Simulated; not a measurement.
# NaF under a change: 6 layers

The parent structure is NaF in the rock salt structure (space group Fm-3m, No. 225; a = 4.702 Å). Axes: x, y, z lie along the cube axes.

Perturbation: a free-standing slab of 6 layers (12 atoms, 2 a layer) is cut normal to the z axis, with 15 Å of vacuum and the in-plane cell held at bulk.

Calculations: PBE, PAW, 420 eV (spin-orbit coupling left out). Γ-centred 10×10×1 mesh, Fermi–Dirac width 0.05 eV, for the changed cell.

```tsv
quantity	base	changed	shift
shortest interatomic distance	2.351 Å	2.336 Å	-0.015 Å
band gap	6.09 eV	5.67 eV	-0.42 eV
gap character	–	direct at Γ	–
valence-band top at Γ (three highest levels, from the VBM)	0.00, 0.00, 0.00 eV	0.00, 0.00, -0.01 eV	–
excess energy per area of both faces (slab less bulk energy over the cell's area: twice a surface energy)	–	0.54 J/m²	–
thickness between the outermost nuclei	–	11.77 Å	–
change of the spacing d12 from its bulk value of 2.351 Å	–	-0.2 %	–
change of the spacing d23 from its bulk value of 2.351 Å	–	0.0 %	–
```

Final structure:

```yaml
crystal:
  lattice:
    - [3.32451, 0.00000, 0.00000]
    - [0.00000, 3.32451, 0.00000]
    - [0.00000, 0.00000, 26.75392]
  atoms:
    - { symbol: F, position: [0.25000, 0.75000, 0.28001] }
    - { symbol: Na, position: [0.75000, 0.25000, 0.28097] }
    - { symbol: F, position: [0.75000, 0.25000, 0.36828] }
    - { symbol: Na, position: [0.25000, 0.75000, 0.36810] }
    - { symbol: F, position: [0.25000, 0.75000, 0.45605] }
    - { symbol: Na, position: [0.75000, 0.25000, 0.45609] }
    - { symbol: F, position: [0.75000, 0.25000, 0.54395] }
    - { symbol: Na, position: [0.25000, 0.75000, 0.54391] }
    - { symbol: F, position: [0.25000, 0.75000, 0.63172] }
    - { symbol: Na, position: [0.75000, 0.25000, 0.63190] }
    - { symbol: F, position: [0.75000, 0.25000, 0.71999] }
    - { symbol: Na, position: [0.25000, 0.75000, 0.71903] }
```

Cost of the whole job for the changed cell (relaxation, final SCF and bands): very roughly 60 core-seconds.

The excess energy carries the mismatch between the slab's and the bulk's meshes. Whether these cells are dynamically stable was not tested. k-point labels follow each cell's own Brillouin zone.
